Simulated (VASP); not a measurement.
**PbSe: energy against volume**

PbSe (rock salt, Fm-3m, 29.429 Å³/atom and stress up to 0.09 GPa in the relaxed cell, cube axes along x, y and z) under an equal strain ε along all three axes. r2SCAN in VASP (plane waves, PAW), 480 eV, 10×10×10 Γ-centred mesh, Gaussian smearing 0.05 eV; ions are relaxed, or left where forces stay under 0.02 eV/Å, within the symmetry of each cell.

Here V stands for volume and E for E less E0.

```
volume (Å³/atom)  E less E0 (meV/atom)  pressure (GPa)
----------------  --------------------  --------------
27.698                           19.84            3.70
28.124                           11.25            2.70
28.555                            5.16            1.77
28.990                            1.45            0.90
29.429                            0.00            0.09
29.873                            0.69           -0.66
30.321                            3.43           -1.36
30.773                            8.10           -2.01
31.230                           14.62           -2.62
32.158                               ?               ?
```

The 9 complete rows are fitted with the third-order Birch-Murnaghan form, a cubic in V^(-2/3), E against V. With u = V^(-2/3) - 0.1050, the rows have u = 0.0042365, 0.0031306, 0.0020398, 0.0009663, -0.0000901, -0.0011322, -0.0021579, -0.0031674, -0.0041633. Least squares gives E = 0.036 + 519.3·u + 973350·u² + 1743021·u³. Residuals (row less fit): 0.002, -0.005, 0.000, 0.002, 0.003, -0.003, 0.000, -0.001, 0.001; standard error 0.003 (degrees of freedom: 5). Its minimum lies at u = -0.0002670, so V0 = (0.1047330)^(-3/2) = 29.50. There d²E/du² = 1944000 and d³E/du³ = 1.046e7, so B0 = (4/9) × 29.50^(-7/3) × 1944000 × 0.160218 = 51.5 GPa (the last factor turns the table's units into GPa).

Estimate the missing E (V = 32.158); what did the run itself give?

u = -0.0061127, so E = 0.036 + 519.3 × (-0.0061127) + 973350 × (-0.0061127)² + 1743021 × (-0.0061127)³ = 32.833 meV/atom. The calculation gives 32.80 meV/atom, 0.033 meV/atom below the prediction (0.1 % of the range of E in the table). The row lies outside the fitted rows, so this is an extrapolation. The scatter of the fitted rows lies at the last printed digit.

Spin-orbit coupling is left out, which can shift these values for the heavy elements here. Other structures, which can take over under pressure, weren't tried. The same form fitted to the pressure column gives B0' = 4.4. Rows are the converged runs of the series near zero and its far end; series whose fitted rows scatter by over a few per cent of the range, as at a crossing or softening among them, aren't shown in this form.
